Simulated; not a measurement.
System: quartz-high SiO₂ (high-temperature phase). Method: rVV10 (PAW).

Numerical settings: plane-wave cutoff 500 eV, scalar-relativistic PAW data made under PBE.

Computed at the level's own relaxed cell.

Give the computed equilibrium volume per atom, lattice constant a and c axis length.


- equilibrium volume per atom = 13.93 Å³/atom
- lattice constant a = 5.092 Å
- c axis length = 5.584 Å

Note: symmetry holds this phase in the static calculation, where it need not be a minimum; held by symmetry at 0 K, a high-temperature phase can be a saddle point; the volume lies 5 % above that of the published cell.

Computing time: roughly 2.5 core-minutes.

The program is an electronic-structure code.
